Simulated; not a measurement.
Levels about the gap of amorphous Si28O28C14 (70 atoms in a cell of 1036 Å³, 2.25 g/cm³; zone centre alone, so wide bands show as single levels with stretches between that a denser mesh fills), at the geometry that PBE relaxed, where it gives 0.0 GPa on a denser mesh. The participation number counts the atoms over which a state spreads; weights are charges in smoothed Voronoi cells. The levels come from a single point, so bond lengths are those of that geometry. Method of the levels: PBE, scalar-relativistic without spin-orbit coupling. Sampling: the zone centre alone; Fermi-Dirac width 0.01 eV; collinear spin, started from moments on atoms (at the end a net moment of 0.0 μB, with unpaired spins of both signs, a broken-symmetry state; no other order was tried). In the spin-polarised cell the level spacing at the Fermi energy can part levels of unlike spin. The spacing of 0.39 eV is far above the smearing width, but it is a value of this cell and of the zone centre alone, and a denser mesh can narrow it.

The cell was made by melting and quenching with the CHGNet potential and then relaxed with DFT. O atoms were pushed apart under 1.9 Å during the dynamics, to hinder bonds among them. The hot cell started wider than the set density and was brought back towards it in steps. It is the lowest in DFT energy of 2 quenches. It is a model cell: composition and starting density were chosen by hand, and all elements were melted together. No dispersion term was used. Its density started from a set value of 2.14 and ended at 2.25 g/cm³. The simulated quench (nominally 200 K/ps over its main leg) is rapid and tends to freeze in more defects than a deposited or slowly cooled glass has. A cell of this size samples the disorder only roughly. The volume was free in the relaxation, at fixed shape. Stress components on the final sampling reach 1.4 GPa. On a 2×2×2 Γ-centred mesh force components of up to 0.25 eV/Å stay, since the relaxation ran on the zone centre alone.

```json
[
 {"E - E(highest filled), eV": "-0.85", "filling": "filled", "spin": "dn", "participation number": "12.0", "largest on": "Si, 3 neighbours", "weight Si": "0.50", "weight C": "0.38", "weight O": "0.12"},
 {"E - E(highest filled), eV": "-0.56", "filling": "filled", "spin": "up", "participation number": "16.3", "largest on": "C, 3 neighbours", "weight Si": "0.43", "weight C": "0.42", "weight O": "0.15"},
 {"E - E(highest filled), eV": "-0.52", "filling": "filled", "spin": "dn", "participation number": "17.0", "largest on": "C, 3 neighbours", "weight Si": "0.42", "weight C": "0.42", "weight O": "0.16"},
 {"E - E(highest filled), eV": "-0.34", "filling": "filled", "spin": "up", "participation number": "22.7", "largest on": "Si, 4 neighbours", "weight Si": "0.49", "weight C": "0.40", "weight O": "0.12"},
 {"E - E(highest filled), eV": "-0.23", "filling": "filled", "spin": "dn", "participation number": "20.4", "largest on": "C, 3 neighbours", "weight Si": "0.44", "weight C": "0.45", "weight O": "0.11"},
 {"E - E(highest filled), eV": "-0.15", "filling": "filled", "spin": "dn", "participation number": "9.5", "largest on": "C, 3 neighbours", "weight Si": "0.39", "weight C": "0.49", "weight O": "0.13"},
 {"E - E(highest filled), eV": "0.00", "filling": "filled", "spin": "up", "participation number": "19.5", "largest on": "Si, 3 neighbours", "weight Si": "0.52", "weight C": "0.35", "weight O": "0.13"},
 {"E - E(highest filled), eV": "0.39", "filling": "empty", "spin": "dn", "participation number": "14.3", "largest on": "Si, 3 neighbours", "weight Si": "0.58", "weight C": "0.28", "weight O": "0.14"},
 {"E - E(highest filled), eV": "0.56", "filling": "empty", "spin": "up", "participation number": "11.8", "largest on": "C, 3 neighbours", "weight Si": "0.42", "weight C": "0.43", "weight O": "0.16"},
 {"E - E(highest filled), eV": "0.62", "filling": "empty", "spin": "dn", "participation number": "12.1", "largest on": "C, 3 neighbours", "weight Si": "0.48", "weight C": "0.33", "weight O": "0.19"},
 {"E - E(highest filled), eV": "0.63", "filling": "empty", "spin": "up", "participation number": "17.6", "largest on": "C, 3 neighbours", "weight Si": "0.42", "weight C": "0.42", "weight O": "0.17"},
 {"E - E(highest filled), eV": "0.89", "filling": "empty", "spin": "up", "participation number": "10.6", "largest on": "Si, 3 neighbours", "weight Si": "0.53", "weight C": "0.26", "weight O": "0.20"},
 {"E - E(highest filled), eV": "0.90", "filling": "empty", "spin": "dn", "participation number": "10.9", "largest on": "Si, 3 neighbours", "weight Si": "0.52", "weight C": "0.28", "weight O": "0.20"},
 {"E - E(highest filled), eV": "1.23", "filling": "empty", "spin": "up", "participation number": "14.4", "largest on": "C, 3 neighbours", "weight Si": "0.35", "weight C": "0.51", "weight O": "0.14"}
]
```

Most localised among these is the filled level at -0.15 eV, on a C atom, which has 3 neighbours (C 1.49 Å, C 1.52 Å, Si 1.91 Å).
